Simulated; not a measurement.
Amorphous gallium oxide (Ga28O42)

Preparation: random packing, a CHGNet melt and quench, and a DFT relaxation. O atoms were pushed apart under 1.9 Å during the dynamics, to hinder bonds among them. The hot cell started wider than the set density and was brought back towards it in steps. It is the lowest in DFT energy of 2 quenches. It is a model cell: composition and starting density were chosen by hand, and all elements were melted together. No dispersion term was used.

Methods: PBE, scalar-relativistic without spin-orbit coupling; r2SCAN, scalar-relativistic without spin-orbit coupling; HSE06, scalar-relativistic without spin-orbit coupling. Geometry, pressure, stress and energy are those of the PBE run. Its sampling: a 2×2×2 Γ-centred mesh; Fermi-Dirac width 0.02 eV; no spin polarisation. Other functionals are single points at the zone centre (r2SCAN at 500 eV; exact exchange cut at the cell's faces), free to take moments where seeds were set. At PBE the levels at the filled edge of the gap are localised (band-tail or defect states), and the nearest spread-out levels lie 2.0 eV apart at the zone centre.

Number of atoms in the cell: 70
Density (held, not predicted): 4.82 g/cm³
Volume per atom: 12.92 Å³
Pressure on a 2×2×2 Γ-centred mesh: 0.96 GPa
Largest force and stress component on that mesh (the relaxation ran on the zone centre alone): 0.03 eV/Å and 1.7 GPa
Energy relative to beta Ga2O3 (lowest mix at this level among the phases computed, not always the ambient ones): 0.147 eV/atom
Level gap on a 2×2×2 Γ-centred mesh (PBE): 1.48 eV
Level gap at the zone centre (PBE): 1.50 eV
Level gap at the zone centre (r2SCAN): 1.96 eV
Level gap at the zone centre (HSE06): 3.09 eV

Cut-offs for bonds: Ga-Ga 2.68 Å, Ga-O 2.32 Å, O-O 1.58 Å. Two cations that share two anions don't count as bonded, nor two that share one unless they lie closer than Ga-Ga 2.61 Å.

| Quantity | Value |
|---|---|
| Mean coordination of Ga by anions | 4.36 (19 with 4, 8 with 5, 1 with 6) |
| Mean coordination of O | 2.90 (5 with 2, 36 with 3, 1 with 4) |
| Mean Ga-O bond | 1.917 Å (spread 0.082 Å, 122 counted) |
| Bond angle at Ga | mean 107.7°, spread 21.5° |

Its density started from a set value of 4.82 g/cm³. The simulated quench (nominally 88 K/ps over its main leg) is rapid and tends to freeze in more defects than a deposited or slowly cooled glass has. A cell of this size samples the disorder only roughly. The volume was held where the preparation left it, at a PBE pressure of 1.0 GPa. Stress components on the final sampling reach 1.7 GPa.
